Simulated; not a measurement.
# InGaP₂ (R3m, No. 160, 4 atoms in the cell; start mp-1223642)

Calculation: PBE (plane waves, PAW).

Run with plane-wave cutoff 520 eV, scalar-relativistic PAW data made under PBE.

Cell (relaxed at this level):

```cif
data_Ga3In3P6
_chemical_formula_sum 'In3 Ga3 P6'
_space_group_name_H-M_alt 'R3m :H'
_space_group_IT_number 160
_space_group_name_Hall 'R 3 -2"'
_cell_length_a 4.05326
_cell_length_b 4.05326
_cell_length_c 19.93493
_cell_angle_alpha 90.000
_cell_angle_beta 90.000
_cell_angle_gamma 120.000
loop_
_atom_site_label
_atom_site_type_symbol
_atom_site_symmetry_multiplicity
_atom_site_Wyckoff_symbol
_atom_site_fract_x
_atom_site_fract_y
_atom_site_fract_z
_atom_site_occupancy
In1 In 3 a 0.00000 0.00000 0.50052 1
Ga1 Ga 3 a 0.00000 0.00000 0.00021 1
P1 P 3 a 0.00000 0.00000 0.11949 1
P2 P 3 a 0.00000 0.00000 0.62976 1
```
(The calculation used a cell of 4 atoms; values per cell refer to that cell.)

```yaml
bulk modulus B0: 65.8 GPa
```

Note: the bulk modulus is −V dP/dV from two relaxed cells at ±2 % in volume; the relaxation could not lower the start's symmetry, so the cell can be a saddle point above a distorted one.

Spin–orbit coupling is not included.

Static lattice: no zero-point or thermal effects.

Computing time: around 110 core-seconds (rough).

A start named mp-… is a Materials Project structure, which need not be a measured phase.

The program is a quantum-chemistry and plane-wave code.
